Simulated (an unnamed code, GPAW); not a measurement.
An unnamed-code input for a self-consistent single point of CaNiN (P4_2/mmc, 6 atoms in the cell) (DFT, PBEsol+U, plane waves, PAW files made with PBE):

Unnamed-code input:
```yaml
crystal:
  lattice:
    - [3.536580, 0.000000, 0.000000]
    - [0.000000, 3.536580, 0.000000]
    - [0.000000, 0.000000, 7.046700]
  atoms:
    - { symbol: Ca, position_ang: [0.000000, 0.000000, 5.285025] }
    - { symbol: Ca, position_ang: [0.000000, 0.000000, 1.761675] }
    - { symbol: Ni, position_ang: [1.768290, 1.768290, 0.000000], spin: 2.0 }
    - { symbol: Ni, position_ang: [1.768290, 1.768290, 3.523350], spin: 2.0 }
    - { symbol: N, position_ang: [1.768290, 0.000000, 3.523350] }
    - { symbol: N, position_ang: [0.000000, 1.768290, 0.000000] }
basis:
  ecutwfc: 420.0 eV
kpoints:
  mp_grid:
    grid: [6, 6, 3]
hamiltonian:
  xc: pbesol
  pseudopotentials:
    paw: { folder: ./paw }
    kind: paw
  hubbard:
    sites:
      - { species: Ni, l: d, u_eff: 3.0 }
    projectors: ortho-atomic
magnetization:
  spin_polarized: true
scf:
  occupations:
    method: gaussian
    width: 0.136 eV
output:
  forces: true
  eigenvalues: true
  stress: true
```

Task: Write the same calculation as an input for GPAW.

Result: One input that does it (others would too):

```python
from ase import Atoms
from ase.units import GPa
from gpaw import GPAW

atoms = Atoms(['Ca', 'Ca', 'Ni', 'Ni', 'N', 'N'],
              cell=[[3.536580, 0.000000, 0.000000],
                    [0.000000, 3.536580, 0.000000],
                    [0.000000, 0.000000, 7.046700]],
              positions=[[0.000000, 0.000000, 5.285025],
                         [0.000000, 0.000000, 1.761675],
                         [1.768290, 1.768290, 0.000000],
                         [1.768290, 1.768290, 3.523350],
                         [1.768290, 0.000000, 3.523350],
                         [0.000000, 1.768290, 0.000000]],
              pbc=True)

atoms.set_initial_magnetic_moments([0.0, 0.0, 2.0, 2.0, 0.0, 0.0])

calc = GPAW(spinpol=True,
            mode={'name': 'pw', 'ecut': 900},
            xc='PBEsol',
            setups={'Ni': ':d,3.0'},
            kpts={'size': (6, 6, 3), 'gamma': True},
            occupations={'name': 'methfessel-paxton', 'width': 0.136, 'order': 0},
            nbands=-10,
            symmetry={'symmorphic': False, 'tolerance': 0.0005},
            maxiter=120)

atoms.calc = calc

energy = atoms.get_potential_energy()
print('Energy (eV):', round(energy, 6))
forces = atoms.get_forces()
print('Forces (eV/Ang):')
print(forces.round(5))
stress = atoms.get_stress()
print('Stress (GPa, Voigt):', (stress / GPa).round(4))
```

Basis settings and potentials, where a program has them, do not carry over. Nor do the Hubbard projectors: the unnamed code applies U here to orthogonalised atomic orbitals, GPAW to d occupations inside the PAW spheres, so the same U of 3.0 eV can act differently and give other moments and energies. This input uses DFT PBEsol+U, plane waves, GPAW PAW datasets PBEsol (made by gpaw-setup).

The starting cell comes from a database of computed structures (which also holds hypothetical and non-ambient phases and stackings), without a prior relaxation at this level.
